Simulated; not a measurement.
## Zone-centre phonon calculation of Si2Mo (I4/mmm, 3 atoms in the cell) at several settings

```
CELL_PARAMETERS angstrom
     -1.57746     1.57746     3.84791
      1.57746    -1.57746     3.84791
      1.57746     1.57746    -3.84791
ATOMIC_POSITIONS crystal
  Si 0.66457 0.66457 0.00000
  Si 0.33543 0.33543 0.00000
  Mo 0.00000 0.00000 0.00000
```

Base: the program with PBE, PAW files. Its settings: basis.ecutwfc = 420 eV; kpoints.mp_grid.grid = 10 10 10; hamiltonian.xc = pbe; hamiltonian.pseudopotentials = {kind: paw} (an earlier, softer set of the program's PAW files); scf.occupations.method = cold; scf.occupations.width = 0.2 eV. Starting volume 12.77 Å³ per atom.

Each line gives the change from the base single point and the result:

- scf.convergence.dr2_threshold: default (1e-07 eV) → 0.0001 eV; phonons.method: default → dfpt: zone-centre frequencies (cm⁻¹; negative means imaginary) 0, 0, 0, 303, 303, 351, 356, 356, 469.
- kpoints.mp_grid.grid: 10 10 10 → 6 6 6; phonons.method: default → dfpt: zone-centre frequencies (cm⁻¹; negative means imaginary) 0, 0, 0, 305, 305, 354, 358, 358, 485.

The starting cell comes from a database of computed structures (which also holds hypothetical and non-ambient phases and stackings), without a prior relaxation at this level. Its lattice was rescaled by a random factor within 2.5 % of one. Spin polarisation is off. In the base run, with a pressure of about 15 GPa the cell is away from its equilibrium volume at this level.

Frequencies belong to this unrelaxed, compressed cell. It is metallic in these runs, so no LO-TO splitting is expected. The two phonon runs differ in both k-mesh and SCF threshold: the one on the 6 6 6 mesh used the phonon default of 1e-11 eV.

Left out of this page: 1 run of the series outside the window shown, repeating another row's setting, or not comparable.

Keys are those of the program.
